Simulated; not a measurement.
**zinc-blende ZnS: the defect S vacancy + 1 H**

Method: PBE, PAW (plane waves to 420 eV). Cell: 64 sites, 2×2×2 repeats of a cell of 8 atoms; final energies on a 2×2×2 shifted mesh. Sites at the start: the S site; 1 H on the vacancy's neighbours. Energies of charged states are corrected for periodic images (point charge plus alignment at distant sites). Dielectric constants: PBE linear response of the host. Host gap at this level: 2.01 eV. Finite-size and sampling errors can reach tenths of an eV here. The semilocal functional narrows the gap, so deep levels can fall outside it. Spin–orbit coupling is left out. Each state is the lowest found from its start.

Formation energies E_f are given with the Fermi level at the valence-band maximum. Chemical conditions: S-rich (Δμ(S) = 0.00 eV, Δμ(H) = -0.15 eV, bounded by H2S molecule; only phases computed here count, gases as isolated molecules at 0 K). Reference phases: H: H2 molecule in a box, S: S8 molecule in a box.

The name describes the start; the neighbours show where the atoms ended.

Charges with a result: +1, 0, −1. Others weren't obtained, and one of them could lie lower, also by skipping a charge.

```tsv
charge	moment (μB)	largest move off a lattice site (Å)	neighbours of the last H atom of the defect at the end (Å)	image correction with alignment (eV)	E_f, S-rich (eV)
+1	not spin-polarised	0.54	Zn 1.80, Zn 1.80	0.02	1.96
0*	quenched	0.40	Zn 1.78, Zn 1.78, Zn 3.19, Zn 3.19	–	–
−1	not spin-polarised	0.70	Zn 1.73, Zn 1.73, Zn 2.99, Zn 2.99	0.31	5.64
```

* At this level the carrier isn't localised at the defect: at charge 0 electrons occupy the conduction band. Such a state is shallow or no state of the defect, and this cell gives it no level.

Starting moments that weren't kept: charge 0 began with 1 μB and ended with 0.0.

Flagged in the runs: a strain field that reaches the edge of the cell.
